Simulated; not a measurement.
## CO on the (0001) surface of corundum (every outer O closed by H; a constructed slab, bottom: 3 O), one in a cell of 20 Å², started at the site 'top H'

Host crystal: corundum, with a band gap (PBE, scalar-relativistic without spin-orbit coupling).

The numbers are results of PBE with D3(BJ) dispersion (plane waves to 420 eV, PAW), not measurements.

Set-up: 26 atoms, 8.3 Å thick at the start with caps and adatoms under the adsorbate (thin: gaps and levels are the slab's own); mesh 5x5x1; 0.01 eV smearing; dipole correction on; 11 atoms held, the rest relaxed; no symmetry held; no spin, no spin-orbit, no U. At the end no host atom lies within bonding distance. In D3-corrected PBE it is, or lies within 0.03 eV of, the lowest of the starts that converged.

The adsorption energy against CO(g) is -0.26 eV and the gap of the slab on its k-mesh comes out as 3.36 eV. The highest filled level below the top vacuum level comes out as 5.66 eV and the change of the step from the bottom to the top vacuum level, against the clean slab is 0.17 eV. The energy released by relaxation comes out as 0.12 eV. The height of the binding atom over the mean of the host atoms within 0.3 Å of the top one is 3.341 bohr. The nearest host atoms of the binding atom is H at 2.30 Å, H at 2.73 Å, O at 2.80 Å and the largest move of a host atom comes out as 0.05 Å. The caution comes out as the clean host was not checked against rearrangement in a larger or rattled cell. The note is in the relaxation the adsorbate left its starting site by 1.5 Å and the cost comes out as around 12 core-minutes (rough).

A negative adsorption energy means that the adsorbate is more stable on the surface than in its reference.
